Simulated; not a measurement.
Take CsSnBr3 in the cubic perovskite structure (space group Pm-3m, No. 221; a = 5.764 Å) as the base.

Modification: hydrostatic tension (pressure −1 GPa).

Levels (PAW): PBEsol (420 eV, no spin-orbit coupling); r2SCAN (500 eV, no SOC); HSE06 (420 eV, spin-orbit coupling left out).

One geometry, relaxed with PBEsol, under each level:

```tsv
level	band gap	lowest conduction level above the VBM at special points	pressure
PBEsol	0.49 eV	R 0.49 eV; M 1.02 eV; X 1.47 eV; Γ 2.21 eV	-1.00 GPa
r2SCAN	___	___	___
HSE06	1.00 eV	R 1.00 eV; M 1.54 eV; X 2.02 eV; Γ 2.86 eV	–
```

Problem. Give the withheld r2SCAN results.

Solution. 
- r2SCAN, band gap: 0.74 eV
- r2SCAN, lowest conduction level above the VBM at special points: R 0.74 eV; M 1.25 eV; X 1.69 eV; Γ 2.66 eV
- r2SCAN, pressure: -0.36 GPa

Single points use the geometry relaxed with PBEsol. Their cutoffs differ, which shifts pressures a little. HSE06 gaps are upper bounds (no full band path). Load acts through the strain it causes; cell and atoms are relaxed under it. Stability against distortions was not tested. Many cubic perovskites are stable only at high temperature; tilts and polar distortions were not tested.
